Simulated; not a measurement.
Base system: W in the bcc (W type) structure (space group Im-3m, No. 229; a = 3.184 Å; relaxed with 0.1 eV smearing). Axes: x, y, z lie along the cube axes.

Calculations: PBE, scalar-relativistic without spin-orbit coupling.

One thing is altered: the cell is stretched by 2.50 % along z with no lateral relaxation; the atoms relax in the strained cell.

Problem. Predict the stress tensor and what it implies for the stiffness.

Solution. Stress of the strained cell less that of the base (GPa, compression positive):
```
   -4.7     0.0     0.0
    0.0    -4.7     0.0
    0.0     0.0   -11.7
```

Then −Δσ_ii/ε with ε = 0.0250 gives secant stiffness values (nonlinear terms included at this strain): C33 ≈ 467 GPa, C13 ≈ 187 GPa and C23 ≈ 187 GPa.

As a check, the harmonic strain energy −½ V₀ Δσ:ε is 15 meV/atom; the computed energy rise is 15 meV/atom.

Stability against distortions was not tested. All final runs are without spin polarisation.
